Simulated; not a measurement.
A 32-atom cell of (Zn,Cd)Se started in the zinc blende structure, site fractions Zn 0.500, Cd 0.500, short-range order 0.00 in the first shell of the mixed sites (0 is random, a negative value favours unlike neighbours), space group Fmm2 at the end, an ordered arrangement that its symmetry holds. The mixed sublattice has 16 sites.

The mixing enthalpy is taken against the end members in the zinc blende type (which need not be the stable form of CdSe), relaxed in the same cell and mesh.

Level of theory: PBE (plane waves to 420 eV, PAW). Scalar-relativistic, without spin–orbit coupling; PBE gaps are too small against experiment. Its k-point mesh 3×3×3, Fermi–Dirac width 0.01 eV.

```json
[
 {"cell": "ZnSe", "energy at zero smearing (eV)": "-140632.587", "PBE gap (eV)": "1.151"},
 {"cell": "CdSe", "energy at zero smearing (eV)": "-219596.740", "PBE gap (eV)": "0.495"},
 {"cell": "CdZnSe2", "energy at zero smearing (eV)": "-180114.320", "PBE gap (eV)": "0.722"}
]
```

### Question
Work out the mixing enthalpy per mixed site and the interaction parameter Ω of a regular solution, and the gap bowing b.

### Answer
With x = 8/16 of the second end member, ΔH = [-180114.320 − 8/16 × (-140632.587) − 8/16 × (-219596.740)] / 16 = 21 meV against the separate end members. Ω = ΔH / x(1 − x) = 86 meV. b = [0.500 × 1.151 + 0.500 × 0.495 − 0.722] / x(1 − x) = 0.4 eV, from this one cell.
